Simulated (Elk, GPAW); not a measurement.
A GPAW input for a self-consistent single point of TiTe2 (P1, 3 atoms in the cell) (DFT PBE, plane waves, GPAW PAW datasets PBE (gpaw-data 1.0.1)):

```python
from ase import Atoms
from ase.units import GPa
from gpaw import GPAW

atoms = Atoms(['Ti', 'Te', 'Te'],
              cell=[[3.747726, 0.000000, 0.000000],
                    [-1.873863, 3.245626, 0.000000],
                    [0.000000, 0.000000, 6.583885]],
              scaled_positions=[[-0.004093, 0.000860, -0.000171],
                                [0.668783, 0.330795, 0.749983],
                                [0.335310, 0.668345, 0.250188]],
              pbc=True)

calc = GPAW(mode={'name': 'pw', 'ecut': 800},
            xc='PBE',
            kpts={'size': (6, 6, 3), 'gamma': True},
            occupations={'name': 'methfessel-paxton', 'width': 0.136, 'order': 0},
            nbands=-7,
            convergence={'forces': 0.001},
            symmetry={'symmorphic': False, 'tolerance': 0.0005},
            maxiter=150)

atoms.calc = calc

energy = atoms.get_potential_energy()
print('Energy (eV):', round(energy, 6))
forces = atoms.get_forces()
print('Forces (eV/Ang):')
print(forces.round(5))
stress = atoms.get_stress()
print('Stress (GPa, Voigt):', (stress / GPa).round(4))
```

**Question.** Translate this input to Elk.

**Answer.** One input that does it (others would too):

```
tasks
  0

xctype
  20

tforce
  .true.

rgkmax
  8.0

gmaxvr
  18.0

lmaxapw
  10

lmaxo
  8

nxlo
  2

lorbcnd
  .true.

lradstp
  2

nrmtscf
  2.0

rmtscf
  0.98

lmaxi
  4

stype
  0

swidth
  0.00499791

scale
  7.082175815

avec
    1.0000000000   -0.0000000028    0.0000000000
   -0.4999999976    0.8660254052    0.0000000000
    0.0000000000    0.0000000000    1.7567679498

sppath
  './'

atoms
  2   : nspecies
  'Ti.in'   : spfname
  1   : natoms; atposl, bfcmt below
  -0.0040930000  0.0008600000  -0.0001710000    0.0 0.0 0.0
  'Te.in'   : spfname
  2   : natoms; atposl, bfcmt below
  0.6687830000  0.3307950000  0.7499830000    0.0 0.0 0.0
  0.3353100000  0.6683450000  0.2501880000    0.0 0.0 0.0

ngridk
  6 6 3
```

Basis settings and potentials, where a program has them, do not carry over. This input uses DFT, PBE, all-electron FP-LAPW, Elk's shipped species files, APW+lo basis with extra local orbitals.

The starting cell comes from a database of computed structures (which also holds hypothetical and non-ambient phases and stackings), without a prior relaxation at this level. Its atoms were displaced at random from the sites of space group no. 164. For this run, on top of that: lattice scaled by 0.98.
